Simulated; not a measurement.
Rutile NiF2 was calculated with r²SCAN (PAW).

Numerical settings: plane-wave cutoff 560 eV, 8×8×12 k mesh (along the axes of the cell as run), Fermi–Dirac smearing 0.01 eV, spin-polarised with parallel moments, scalar-relativistic PAW data made under PBE.

Shape and atoms are relaxed at each volume.

Pressure at four volumes; x = ln(V/11.058 Å³). One pressure is withheld.

| V (Å³/atom) | x | P (GPa) |
|---|---|---|
| 10.616 | -0.0408 | 5.67 |
| 11.058 | 0.0000 | 0.00 |
| 11.279 | 0.0198 | -2.38 |
| 11.501 | 0.0393 | ? |

Pass a parabola P(x) through the three rows shown, estimate the bulk modulus and its pressure derivative near zero pressure, and predict the withheld pressure.

Slopes between the rows: (0.00 − (5.67))/(0.0000 − (-0.0408)) = -138.97 and (-2.38 − (0.00))/(0.0198 − (0.0000)) = -120.20 GPa. Their difference over the span 0.0606 is c = 18.77/0.0606 = 309.7 GPa, so P(x) = 5.67 + (-138.97)(x − (-0.0408)) + 309.7 (x − (-0.0408))(x − (0.0000)). At the middle row B = −dP/dx = −[-138.97 + 309.7 × 0.0408] = 126.3 GPa, and B′ = dB/dP = 2c/B = 4.9. At x = 0.0393 the parabola gives -4.49 GPa; the run gives -4.49 GPa. The Birch–Murnaghan fit to the energies at all volumes has B0 = 126 GPa and B′ = 4.8.

Note: the magnetic order was assumed, not searched for or taken from measurement; without U or exact exchange, gaps and moments of open d shells tend to come out too small; the bulk modulus comes from volumes at which shape and atoms were relaxed.

The program is a quantum-chemistry and plane-wave code.
